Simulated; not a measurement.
# Energy of MoGe (space group No. 187) less that of MoGe (space group No. 198), by level of theory

Both crystals are hypothetical: MoGe set in the WC structure type (No. 187) and in the FeSi type (No. 198). No measured value is used here.

```tsv
level (code)	value (meV/atom)
PBE	52
PBEsol	61
PBE-D3(BJ)	___
```

Task: Some entries are withheld; supply them.

Result: 
- PBE-D3(BJ), value (meV/atom): 68

Each level is taken at its own relaxed cell. The program's density-functional and Hartree–Fock values are scalar-relativistic unless marked +SOC, with PAW data made under PBE.
